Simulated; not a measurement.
Base system: In3Ru (space group P4_2/mnm, No. 136; a = 6.983 Å, c = 7.234 Å; a cell from a computed database, its experimental status unchecked). Axes: x, y, z lie along a, b, c of the conventional cell.

Method: DFT with PBEsol, PAW potentials and a 420 eV plane-wave cutoff, no SOC.

Before the change:

The pressure is 0.00 GPa and the shortest interatomic distance is 2.645 Å.

Perturbation: uniaxial strain ε_zz = +2.35 %, all other strain components held at zero; the atoms relax in the strained cell.

Task: What does the calculation give for the pressure, energy relative to the base, shortest interatomic distance and largest internal atomic displacement after the change?

Result: The pressure (mean of the normal stresses, compression positive) goes from zero to -1.95 GPa; the energy rises by 4.5 meV/atom; the shortest interatomic distance decreases by 0.002 Å to 2.643 Å; the largest internal atomic displacement comes out as 0.012 Å.

Stability against distortions was not tested.
